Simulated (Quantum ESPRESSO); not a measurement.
Quick settings and what they miss: H₂ (P4/mmm, 1 atom in the cell)

Self-consistent single point. The cell is a hypothetical form of hydrogen: evenly spaced chains of H atoms 0.994 Å apart, with no H₂ molecules.

```
H2
1.0
    2.68594     0.00000     0.00000
    0.00000     2.68594     0.00000
    0.00000     0.00000     0.99392
H
1
Direct
  0.00000   0.00000   0.50000
```

Level of theory: PBEsol, PseudoDojo standard norm-conserving (PBESOL) pseudopotentials (plane waves; Quantum ESPRESSO).

Base settings: ecutwfc = 75 Ry; occupations = smearing; smearing = gauss; degauss = 0.000734986 Ry; potentials = {H: H.upf}; K_POINTS = automatic 6 6 16 1 1 1; conv_thr = 1e-09 Ry; mixing_beta = 0.3.

Tight run (finer mesh or higher cutoff; not a proven limit): ecutwfc: 75 Ry → 105 Ry; conv_thr: 1e-09 Ry → 7.3e-11 Ry; K_POINTS: automatic 6 6 16 1 1 1 → automatic 9 9 22 1 1 1. It gave Fermi level (on the code's own zero) -1.22 eV; pressure -0.09 GPa.

Quick runs, as changes from the base:
- A: the base itself
- B: ecutwfc: 75 Ry → 60 Ry; smearing: gauss → fd; degauss: 0.000734986 Ry → 0.019992 Ry; conv_thr: 1e-09 Ry → 7.3e-05 Ry; K_POINTS: automatic 6 6 16 1 1 1 → automatic 6 6 6 1 1 1; potentials: PseudoDojo standard norm-conserving (LDA) [LDA (PW92)]
- C: conv_thr: 1e-09 Ry → 7.3e-05 Ry; K_POINTS: automatic 6 6 16 1 1 1 → automatic 4 4 4 1 1 1
- D: ecutwfc: 75 Ry → 45 Ry; K_POINTS: automatic 6 6 16 1 1 1 → automatic 3 3 3 1 1 1; potentials: PseudoDojo standard norm-conserving (LDA) [LDA (PW92)]
- E: ecutwfc: 75 Ry → 45 Ry; degauss: 0.000734986 Ry → 0.019992 Ry; conv_thr: 1e-09 Ry → 7.3e-05 Ry; K_POINTS: automatic 6 6 16 1 1 1 → automatic 6 6 6 1 1 1
- F: ecutwfc: 75 Ry → 38 Ry; conv_thr: 1e-09 Ry → 7.3e-05 Ry; K_POINTS: automatic 6 6 16 1 1 1 → automatic 8 8 8 1 1 1

Energies are extrapolated to zero smearing width, which holds to low order in the width alone (under cold and Methfessel-Paxton smearing the free energy itself is taken).

Dashes: energy of B, D, another energy zero.

† marks runs with another functional, U, potentials or spin treatment: their distance from the tight run is not a convergence error alone.

The count of work is k-points × plane waves × bands × iterations; it is no time. 

The starting cell comes from a database of computed structures (which also holds hypothetical and non-ambient phases and stackings), without a prior relaxation at this level. Its lattice was rescaled by a random factor within 2.5 % of one. Without a gap the base mesh is coarse (it stands for a supercell whose shortest vector is 16 Å). With so narrow a smearing, energies of such chains swing with whether k-points fall on the Fermi surface, so the tight run may keep a mesh error as large as its distance from A.

```
run  energy less tight (meV/atom)  pressure less tight (GPa)  count of work / tight
---  ----------------------------  -------------------------  ---------------------
A                           -53.1                      -0.20                   0.14
B†                              –                       6.48                  0.016
C                          -786.2                     -11.36                 0.0072
D†                              –                       7.82                 0.0071
E                           534.1                       5.33                  0.010
F                          -165.0                      -4.32                  0.018
```

Among the runs at the tight run's level, the energies lie 53.1 to 786.2 meV/atom away from it, above or below.
